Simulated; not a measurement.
Given:

```
CuI
1.0
    0.01425     2.96965     2.96965
    2.96965     0.01425     2.96965
    2.98391     2.98391     0.00000
I Cu
1 1
Direct
  0.75111   0.75111   0.74889
  0.99889   0.99889   0.00111
```

No spin polarisation.

All numbers come from PBEsol, PAW, 420 eV (without spin-orbit coupling). Settings: 10×10×10 k-points, 0.05 eV Fermi–Dirac smearing.

Question: Predict the electron mass, band gap and stress.

Answer: The electron mass (principal values) is 0.14, 0.14, 0.14 mₑ. The band gap is 1.16 eV. The stress (xx, yy, zz, yz, xz, xy; compression positive) comes out as (0.00, 0.00, 0.00, 0.00, 0.00, -0.23) GPa.

Spin-orbit coupling is missing from the scalar runs, and it is large for I. Effective masses come from finite differences of ±0.01 Å⁻¹. Relaxations can't break the symmetry they start with, and stability was not tested. No spin polarisation where no moments were seeded.
